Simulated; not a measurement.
A structure of (GaN)6/(NbN)6 rock salt (001) superlattice on MgO (GaN and NbN held in this type, which need not be the stable form) off equilibrium:

```yaml
crystal:
  lattice:
    - [3.00776, 0.00000, 0.00000]
    - [0.00000, 3.00776, 0.00000]
    - [0.00000, 0.00000, 26.54252]
  atoms:
    - { symbol: Ga, position: [0.00000, 0.00000, 0.00000] }
    - { symbol: N, position: [0.50000, 0.50000, 0.00000] }
    - { symbol: Ga, position: [0.50000, 0.50000, 0.08077] }
    - { symbol: N, position: [0.00000, 0.00000, 0.08077] }
    - { symbol: Ga, position: [0.00000, 0.00000, 0.16154] }
    - { symbol: N, position: [0.50000, 0.50000, 0.16154] }
    - { symbol: Ga, position: [0.50000, 0.50000, 0.24231] }
    - { symbol: N, position: [0.00000, 0.00000, 0.24231] }
    - { symbol: Ga, position: [0.00000, 0.00000, 0.32308] }
    - { symbol: N, position: [0.50000, 0.50000, 0.32308] }
    - { symbol: Ga, position: [0.50000, 0.50000, 0.40385] }
    - { symbol: N, position: [0.00000, 0.00000, 0.40385] }
    - { symbol: Nb, position: [0.00000, 0.00000, 0.48718] }
    - { symbol: N, position: [0.50000, 0.50000, 0.48718] }
    - { symbol: Nb, position: [0.50000, 0.50000, 0.57308] }
    - { symbol: N, position: [0.00000, 0.00000, 0.57308] }
    - { symbol: Nb, position: [0.00000, 0.00000, 0.65897] }
    - { symbol: N, position: [0.50000, 0.50000, 0.65897] }
    - { symbol: Nb, position: [0.50000, 0.50000, 0.74487] }
    - { symbol: N, position: [0.00000, 0.00000, 0.74487] }
    - { symbol: Nb, position: [0.00000, 0.00000, 0.83077] }
    - { symbol: N, position: [0.50000, 0.50000, 0.83077] }
    - { symbol: Nb, position: [0.50000, 0.50000, 0.91667] }
    - { symbol: N, position: [0.00000, 0.00000, 0.91667] }
```

Method: PBE (plane waves to 420 eV, PAW). Spin–orbit coupling is left out; the runs are not spin-polarised. Its k-point mesh 12×12×2, Fermi–Dirac width 0.05 eV.

Task: What forces act on the atoms (eV/Å, in the order given), and what is the pressure?

Result: 
```tsv
atom	Fx	Fy	Fz
Ga1	0.000	0.000	1.073
N2	0.000	0.000	-0.437
Ga3	0.000	0.000	0.582
N4	0.000	0.000	-0.447
Ga5	0.000	0.000	0.214
N6	0.000	0.000	-0.278
Ga7	0.000	0.000	-0.214
N8	0.000	0.000	0.278
Ga9	0.000	0.000	-0.582
N10	0.000	0.000	0.447
Ga11	0.000	0.000	-1.073
N12	0.000	0.000	0.437
Nb13	0.000	0.000	2.246
N14	0.000	0.000	-0.928
Nb15	0.000	0.000	-0.541
N16	0.000	0.000	0.502
Nb17	0.000	0.000	-0.011
N18	0.000	0.000	0.027
Nb19	0.000	0.000	0.011
N20	0.000	0.000	-0.027
Nb21	0.000	0.000	0.541
N22	0.000	0.000	-0.502
Nb23	0.000	0.000	-2.246
N24	0.000	0.000	0.928
```

Pressure: 12.27 GPa.
